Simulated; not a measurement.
**Cu on the 1x1 (0001) surface of hcp Sc, one in a 2x2 cell, started at the site 'hollow Sc-Sc-Sc over Sc at depth 2.5 Å'**

The numbers are results of PBE (plane waves to 420 eV, PAW), not measurements.

Set-up: 17 atoms, 7.6 Å thick at the start under the adsorbate (thin: gaps and levels are the slab's own); mesh 5x5x1; 0.1 eV smearing; dipole correction on; 8 atoms held, the rest relaxed; symmetry of the start imposed; no spin, no spin-orbit, no U, no dispersion correction. At the end it is bonded to 3 Sc. In PBE it is, or lies within 0.03 eV of, the lowest of the starts that converged.

```yaml
adsorption energy against an atom of fcc Cu: 0.087 eV
work_function_of_the_top_face: 3.86 eV
change_of_the_work_function: 0.28 eV
change_of_the_step_from_the_bottom_to_the_top_vacuum_level_against_the_clean_slab: 0.28 eV
energy_released_by_relaxation: 0.45 eV
height of the binding atom over the mean of the host atoms within 0.3 Å of the top one: 1.896 Å
nearest_host_atoms_of_the_binding_atom: Sc at 2.68 Å, Sc at 2.68 Å, Sc at 2.68 Å
largest_move_of_a_host_atom: 0.11 Å
cost: roughly 2.2 core-minutes
```

A negative adsorption energy means that the adsorbate is more stable on the surface than in its reference.
